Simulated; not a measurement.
Base system: YN in the rock salt structure (space group Fm-3m, No. 225).

```xyz
2
Lattice="0.0000 2.4529 2.4529 2.4529 0.0000 2.4529 2.4529 2.4529 0.0000" Properties=species:S:1:pos:R:3 pbc="T T T"
Y      0.0000     0.0000     0.0000
N      2.4529     2.4529     2.4529
```

Cartesian axes are those of the cell as printed.

Calculations: PBE, no spin-orbit coupling.

Base values:

| Quantity | Result |
|---|---|
| Electron mass | 1.3 mₑ along k, 0.11 mₑ across (at X) |
| Valley order | X along ⟨100⟩ 0.21 eV |

Perturbation: uniaxial strain ε_zz = +1.50 %, all other strain components held at zero, atoms relaxed at fixed cell.

What does the calculation give for the stress after the change?

The stress (xx, yy, zz, yz, xz, xy; compression positive) is (-1.20, -1.20, -4.28, 0.00, 0.00, 0.00) GPa.

Estimate the effect on the electron mass.

The electron mass becomes 1.3 mₑ along k, 0.12 mₑ across (at X) (base: 1.3 mₑ along k, 0.11 mₑ across (at X)).

How does this affect the valley order?

The valley order (the lowest conduction-band minima on the path, energy above the VBM, named in the base's zone) becomes X along [100] 0.20 eV; X along [001] 0.24 eV (base: X along ⟨100⟩ 0.21 eV).

The levels and masses belong to the bands next to the band gap. Masses are band curvatures over ±0.01 Å⁻¹ around the edge. Along k means along the line from Γ to the band edge. Whether these cells are dynamically stable was not tested.
